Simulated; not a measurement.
# A computed series for ZnSiP2: response to strain

Consider ZnSiP2 in the chalcopyrite structure (space group I-42d, No. 122; a = 5.353 Å, c = 10.445 Å). Axes: x, y, z lie along a, b, c of the conventional cell.

Strains are applied to the cell and any free atomic positions relax; under biaxial strain the out-of-plane vector relaxes too.

Method: PBEsol, PAW, 420 eV (no spin-orbit coupling).

| case | shortest interatomic distance | width of the top valence band | hole mass |
|---|---|---|---|
| base | 2.255 Å | 1.30 eV | 0.16 mₑ along c, 0.37 mₑ across (at Γ) |
| biaxial strain −0.90 %, plane normal [001], relaxed out of plane | 2.250 Å | 1.25 eV | 0.17 mₑ out of plane, 0.38 mₑ in plane (at Γ) |
| biaxial strain −0.63 %, plane normal [001], relaxed out of plane | ? | ? | 0.17 mₑ out of plane, 0.38 mₑ in plane (at Γ) |
| biaxial strain +0.58 %, plane normal [001], relaxed out of plane | 2.258 Å | 1.32 eV | 0.16 mₑ out of plane, 0.37 mₑ in plane (at Γ) |
| biaxial strain +3.72 %, plane normal [001], relaxed out of plane | 2.274 Å | 1.40 eV | 0.15 mₑ out of plane, 0.37 mₑ in plane (at Γ) |
| uniaxial strain ε_yy = −4.59 % | 2.224 Å | – | – |

**Question.** Complete the table.

**Answer.** 
- biaxial strain −0.63 %, plane normal [001], relaxed out of plane, shortest interatomic distance: 2.251 Å
- biaxial strain −0.63 %, plane normal [001], relaxed out of plane, width of the top valence band: 1.27 eV

The levels and masses belong to the bands next to the band gap. Masses are band curvatures over ±0.01 Å⁻¹ around the edge. No phonon test of stability was made.
